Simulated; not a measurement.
CsCl under a change: 7 layers

The reference is CsCl in the CsCl type structure (space group Pm-3m, No. 221; a = 4.2053 Å). Axes: x, y, z lie along the cube axes.

The change: a free-standing slab of 7 layers (14 atoms, 2 a layer) is cut normal to [110], with 15 Å of vacuum and the in-plane cell held at bulk.

All numbers come from PBE (PAW, without spin-orbit coupling). Γ-centred 8×6×1 mesh, Fermi–Dirac width 0.05 eV, for the changed cell.

The layer's space group (with vacuum) amounts to Pmmm (No. 47) and the shortest interatomic distance shrinks by 0.064 Å (3.642 Å → 3.578 Å). The band gap shrinks by 0.66 eV (5.01 eV → 4.35 eV) and the gap character comes out as direct at Γ. The valence-band top at Γ (three highest levels, from the VBM) goes from 0.00, 0.00, 0.00 eV to 0.00, 0.00, -0.25 eV and the excess energy per area of both faces (slab less bulk energy over the cell's area: twice a surface energy) amounts to 0.28 J/m². The change of the spacing d12 from its bulk value of 2.974 Å amounts to -2.6 % and the change of the spacing d23 from its bulk value of 2.974 Å comes out as +0.6 %.

Final structure:

```xyz
14
Lattice="4.2053 0.0000 0.0000 0.0000 5.9471 0.0000 0.0000 0.0000 32.8414" Properties=species:S:1:pos:R:3 pbc="T T T"
Cs     0.0000     1.4868     7.5564
Cl     2.1026     4.4604     7.5670
Cs     0.0000     4.4604    10.4643
Cl     2.1026     7.4339    10.4510
Cs     0.0000     7.4339    13.4465
Cl     2.1026    10.4075    13.4525
Cs     0.0000    10.4075    16.4207
Cl     2.1026    13.3811    16.4207
Cs     0.0000    13.3811    19.3950
Cl     2.1026    16.3546    19.3889
Cs     0.0000    16.3546    22.3771
Cl     2.1026    19.3282    22.3904
Cs     0.0000    19.3282    25.2850
Cl     2.1026    22.3018    25.2745
```

Cost of the whole job for the changed cell (relaxation, final SCF and bands): around 6 core-minutes (rough).

The excess energy carries the mismatch between the slab's and the bulk's meshes. Stability against distortions was not tested. Labels are those of the standard path for the cell's own space group.
